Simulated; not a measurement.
The reference is PbS in the rock salt structure (space group Fm-3m, No. 225; a = 5.903 Å).

Levels (PAW): PBEsol (420 eV, no spin-orbit coupling); r2SCAN (500 eV, without spin-orbit coupling).

Its gap is 0.19 eV with PBEsol and 0.55 eV with r2SCAN.

Modification: the cell is scaled by 1.0333 in all directions; the atoms relax in the strained cell.

With PBEsol the gap becomes 0.52 eV.

Task: If the r2SCAN correction stayed the same, what would the r2SCAN gap be, and what does the r2SCAN run give?

Result: A rigid correction of +0.36 eV gives 0.88 eV. The r2SCAN run gives 0.90 eV, so the two effects roughly add.

Single points use the geometry relaxed with PBEsol. With Pb present, leaving out spin-orbit coupling can change the band edges. No phonon test of stability was made. The zero or small gap of PbS can change with the level of theory.
